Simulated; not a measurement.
**wurtzite MgSe (P6_3mc) under biaxial stress in the basal plane**

Cell and atoms are relaxed with PBEsol to each stress (compression positive); bands and masses by PBEsol with spin-orbit coupling, rigid bands (plane waves, PAW). Strains are changes of length against the unloaded cell.

```cif
data_Mg2Se2
_chemical_formula_sum 'Mg2 Se2'
_space_group_name_H-M_alt 'P 1'
_space_group_IT_number 1
_cell_length_a 4.22030
_cell_length_b 4.22030
_cell_length_c 6.78278
_cell_angle_alpha 90.000
_cell_angle_beta 90.000
_cell_angle_gamma 120.000
loop_
_space_group_symop_operation_xyz
  'x, y, z'
loop_
_atom_site_label
_atom_site_type_symbol
_atom_site_fract_x
_atom_site_fract_y
_atom_site_fract_z
_atom_site_occupancy
Mg1 Mg 0.66667 0.33333 0.49759 1
Mg2 Mg 0.33333 0.66667 0.99759 1
Se1 Se 0.66667 0.33333 0.87741 1
Se2 Se 0.33333 0.66667 0.37741 1
```

| stress (GPa) | strain c (%) | strain basal x (%) | gap (eV) | mₑ* c | mₑ* basal x | mₕ* c | mₕ* basal x |
|---|---|---|---|---|---|---|---|
| -2.00 | -3.64 | 3.12 | 2.098 | 0.184 | 0.195 | 0.27 | 1.73 |
| -1.00 | -1.57 | 1.45 | 2.277 | 0.187 | 0.197 | 0.34 | 2.1 |
| 0 | 0 | 0 | 2.419 | 0.187 | 0.200 | 0.65 | 2.4 |
| 1.00 | 1.33 | -1.33 | 2.475 | 0.185 | 0.20 | 2.2 | 1.45 |
| 2.00 | 2.52 | -2.55 | 2.442 | 0.181 | 0.21 | 3.4 | 0.86 |

c is the normal of the loaded plane; basal y strains as basal x. Masses are conductivity masses at 300 K in electron masses.

Task: From the two loads next to zero, find the biaxial modulus and the ratio of out-of-plane to in-plane strain.

Result: Between -1.00 and 1.00 GPa the strain along basal x changes by -2.78 % and that along c by 2.90 %. The modulus is 2.00/0.0278 = 72 GPa and the ratio of the strains -1.04 (PBEsol, atoms relaxed).

Task: Is the response still linear at the largest tension?

Result: The modulus predicts 2.78 % at -2.00 GPa; the table has 3.12 %, so the crystal is softer there.

Task: How fast does the gap move on either side of zero load?

Result: Under tension, (2.277 − 2.419) eV over -1.00 GPa = 142 meV/GPa, or about -9.8 eV per unit strain; under compression, (2.475 − 2.419) eV over 1.00 GPa = 56 meV/GPa, or about -4.2 eV per unit strain. The two slopes part by 86 meV/GPa; gaps are resolved to about 0.01 eV, which allows 20 meV/GPa, so they differ.

Task: Take the carrier density and the relaxation time as fixed, so that ρ ∝ m*. What gauge factor (Δρ/ρ)/ε follows for current along basal x at the loads next to zero?

Result: holes at -1.00 GPa: (2.1/2.4 − 1)/0.0145 ≈ -8.6; holes at 1.00 GPa: (1.45/2.4 − 1)/-0.0133 ≈ 30. These are means over a finite load; the small-strain gauge factor differs, most where the load has already emptied the upper valleys or bands. Carriers and loads whose mass moves by under 12 % aren't resolved and aren't listed. The change of shape, which adds a term of order 1 to 2, and that of the scattering between valleys or bands are left out.

Masses are those of dilute carriers in rigid bands with one relaxation time, without polarons. Third decimals of gaps are kept for the arithmetic. Every relaxation keeps the wurtzite phase (space group P6_3mc under this load), so a transition, a distortion that breaks the symmetry or fracture can't show.

MgSe (P6_3mc) is not the form stable at room temperature and pressure; it is a metastable, high-pressure, high- or low-temperature or hypothetical form.
